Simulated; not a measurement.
# Thickness series in NbC

The reference is NbC in the rock salt structure (space group Fm-3m, No. 225; a = 4.482 Å). Axes: x, y, z lie along the cube axes.

Free-standing slabs (2 atom(s) a layer) normal to the z axis with 15 Å of vacuum; in-plane cell held at bulk.

The values are results of r2SCAN (plane waves to 500 eV, PAW, no spin-orbit coupling), not measurements.

Notes on the quantities. excess energy per area of both faces: slab less bulk energy over the cell's area: twice a surface energy; uncertain by up to 0.2 J/m²; layer's space group: with vacuum.

```json
[
 {"change": "1 layer", "excess energy per area of both faces": "–", "thickness between the outermost nuclei": "–", "layer's space group": "P4/mmm (No. 123)"},
 {"change": "2 layers", "excess energy per area of both faces": "3.3 J/m²", "thickness between the outermost nuclei": "2.23 Å", "layer's space group": "P4/nmm (No. 129)"},
 {"change": "3 layers", "excess energy per area of both faces": "3.1 J/m²", "thickness between the outermost nuclei": "4.60 Å", "layer's space group": "P4/mmm (No. 123)"},
 {"change": "4 layers", "excess energy per area of both faces": "3.1 J/m²", "thickness between the outermost nuclei": "6.77 Å", "layer's space group": "P4/nmm (No. 129)"},
 {"change": "5 layers", "excess energy per area of both faces": "3.1 J/m²", "thickness between the outermost nuclei": "9.06 Å", "layer's space group": "P4/mmm (No. 123)"},
 {"change": "6 layers", "excess energy per area of both faces": "3.0 J/m²", "thickness between the outermost nuclei": "11.27 Å", "layer's space group": "P4/nmm (No. 129)"},
 {"change": "7 layers", "excess energy per area of both faces": "3.1 J/m²", "thickness between the outermost nuclei": "13.49 Å", "layer's space group": "P4/mmm (No. 123)"}
]
```

Slab and bulk use different k-meshes, which limits the precision of the excess energy. No phonon test of stability was made. All final runs are without spin polarisation. An odd electron count without spin: NbC.

The program is an electronic-structure code.
